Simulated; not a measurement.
A periodic model of amorphous Si₂₄O₄₈Al:

```xyz
73
Lattice="10.3112 0.0000 0.0000 0.0000 10.3112 0.0000 0.0000 0.0000 10.3112" Properties=species:S:1:pos:R:3 pbc="T T T"
Si     2.3603     4.4677     1.2309
Si     2.1511     7.9271     4.6388
Si     3.5579     5.5973     6.1403
Si    10.1658     2.5997     1.2733
Si     8.4073     5.7842     4.6845
Si     3.1198     1.3743     7.9395
Si     2.1186     7.3966     1.6369
Si     0.2570     1.9143     8.5959
Si     6.0679     1.4155     4.1421
Si     7.7783     4.6310     1.7894
Si     9.0707     9.9233     8.0320
Si     7.4031     7.0018    10.0468
Si     2.1371     4.0961     8.4196
Si     8.8510     0.3669     2.8868
Si     6.8454     3.0030     8.7648
Si     6.0748     4.0191     5.8782
Si     0.1418     7.7509     9.4672
Si     9.3945     8.6233     5.1833
Si     5.2604     7.6074     7.9588
Si     7.4896     9.8241     0.3770
Si     5.0664     1.0685    10.1319
Si     4.4561     9.8160     5.8982
Si     4.9487     3.1414     2.0008
Si     4.6767     8.5114     0.4867
O      7.4552     0.9974     3.4013
O      4.8951     2.0112     3.1778
O      9.6801     5.3448     5.6136
O      2.5081     4.6859     9.8931
O      6.5204     8.3086     0.5549
O      0.6527     7.9136     5.5025
O      9.8821     1.5594     2.4948
O      9.2838     1.2308     7.8308
O      6.6296     0.8275     0.5682
O      6.4298     3.8166     2.1857
O      3.2100     9.0020     5.2001
O      6.6903     7.0063     8.5649
O      5.3256     8.8662     6.9266
O      0.5965     3.5159     8.3428
O      5.5150     0.0274     4.7926
O      8.4442     5.3484     3.0989
O      1.3068     3.2762     1.5475
O      0.4207     6.6422     8.3234
O      2.1687     5.1512     7.0537
O      8.6120     9.7290     1.5469
O      3.7539     4.2644     2.0629
O      1.2434     7.9339     0.3645
O      9.5591     9.7714     4.0537
O     10.2796     1.7431    10.1938
O      7.2122     5.6996     0.6574
O      4.3980     8.0475     9.2685
O      0.0430     9.2208     8.7518
O      3.7667     0.8054     6.5698
O      2.7948     6.4365     4.9554
O      6.3597     3.9317     7.4643
O      8.9680     7.3881    10.1152
O      3.7579     7.5510     1.4198
O      1.7307     5.8379     1.8368
O      6.9844     5.2261     5.2598
O      7.8446     9.6760     9.0952
O      3.6959     0.6540     9.2393
O      1.5074     1.0977     7.9556
O      4.4823     4.4073     5.5564
O      3.2570     3.0166     7.9738
O      8.3997     7.4431     4.6853
O      4.6262     2.4573     0.5825
O      5.8288     1.7008     8.7035
O      4.4543     6.4315     7.1914
O      8.8088     9.2268     6.5817
O      6.4304     2.5696     5.2326
O      1.7818     8.1406     3.0690
O      4.5569    10.0345     0.8784
O      8.9631     3.6998     1.1628
Al     0.5135     6.1550     6.6550
```

Calculation: PBE, scalar-relativistic without spin-orbit coupling (plane waves to 420 eV, PAW). The usual formal charges leave 3 electrons over. The cell has an odd number of electrons, yet the spin-polarized run ended without a moment, with bands crossing the Fermi energy.

It comes from a melt-quench run on a machine-learned potential (CHGNet), relaxed afterwards by DFT. O atoms were pushed apart under 1.9 Å during the dynamics, to hinder bonds among them. The hot cell started wider than the set density and was brought back towards it in steps. It is the lowest in DFT energy of 2 quenches. It is a model cell: composition and starting density were chosen by hand, and all elements were melted together. No dispersion term was used. Its density was set to 2.225 g/cm³ and ended there. The quench (nominally 400 K/ps over its main leg) was far faster than any real one, so the model tends to hold more defects than a real film. Values belong to this one cell and scatter from quench to quench. The volume was held where the preparation left it, at a PBE pressure of 0.0 GPa. Stress components on the final sampling reach 1.8 GPa. On a 2×2×2 Γ-centred mesh force components of up to 0.13 eV/Å stay, since the relaxation ran on the zone centre alone.

Cut-offs for bonds: Si-Si 2.60 Å, Si-O 2.00 Å, Si-Al 2.55 Å, O-O 1.58 Å, O-Al 2.24 Å, Al-Al 2.66 Å. Two cations that share two anions don't count as bonded, nor two that share one unless they lie closer than Si-Si 2.38 Å, Si-Al 2.48 Å, Al-Al 2.59 Å.

### Question
Give the coordination numbers, mean bond lengths and angles.

### Answer

- Mean coordination of Si by anions: 3.96 (1 with 2, 22 with 4, 1 with 5)
- Mean coordination of O: 2.06 (45 with 2, 3 with 3)
- Mean coordination of Al by anions: 4.00 (1 with 4)
- Mean Si-O bond: 1.647 Å (spread 0.046 Å, 95 counted)
- Mean O-Al bond: 1.893 Å (spread 0.156 Å, 4 counted)
- Bond angle at Si: mean 109.2°, spread 8.1°
- Bond angle at O: mean 137.0°, spread 14.4°
- Bond angle at Al: mean 109.8°, spread 14.1°

### Question
Which atoms depart from the most common coordination of their element?

### Answer
Si15 has 2 (O66 1.65 Å, O54 1.67 Å); Si21 has 5 (O65 1.64 Å, O60 1.69 Å, O66 1.74 Å, O33 1.75 Å, O71 1.79 Å); O29 has 3 (Si12 1.78 Å, Si20 1.81 Å, Si24 1.86 Å); O30 has 3 (Si2 1.73 Å, Si18 1.75 Å, Al73 2.11 Å); O43 has 3 (Si3 1.72 Å, Si13 1.73 Å, Al73 1.98 Å).

### Question
List the pairs of like atoms that count as bonded by the rules above.

### Answer
There are none by these rules.
